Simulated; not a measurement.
Point defect B on the Si site + 1 H in metastable 2H silicon carbide

Computed with PBE, PAW (plane waves to 420 eV). Set-up: 96-site cell; 2×2×2 shifted k-points; start: the Si site; H antibonding at the dopant, which relaxed to the bond centre between B and a C atom; flagged in the runs: a host whose relaxation on this sampling wasn't shown to rest.

Neighbours after relaxation, in Å: of the B atom: H 1.57, C 1.65, C 1.66, C 1.66; of the H atom: C 1.10, B 1.57.

Formation energies E_f are those of the neutral cell. Chemical conditions: C-rich (Δμ(Si) = -0.40 eV, Δμ(H) = -0.32 eV, Δμ(B) = -0.13 eV, bounded by CH4 molecule, B4C (Cm); only phases computed here count, gases as isolated molecules at 0 K); Si-rich (Δμ(Si) = 0.00 eV, Δμ(H) = -0.22 eV, Δμ(B) = -0.025 eV, bounded by CH4 molecule, B4C (Cm); only phases computed here count, gases as isolated molecules at 0 K). Reference phases: B: alpha boron, H: H2 molecule in a box, Si: silicon.

```tsv
charge	moment (μB)	largest move off a lattice site (Å)	E_f, C-rich (eV)	E_f, Si-rich (eV)
0	not spin-polarised	0.53	1.67	1.87
```

No other site or start that was run ended lower by more than 0.1 eV.

Flagged in the runs: a host whose relaxation on this sampling wasn't shown to rest.
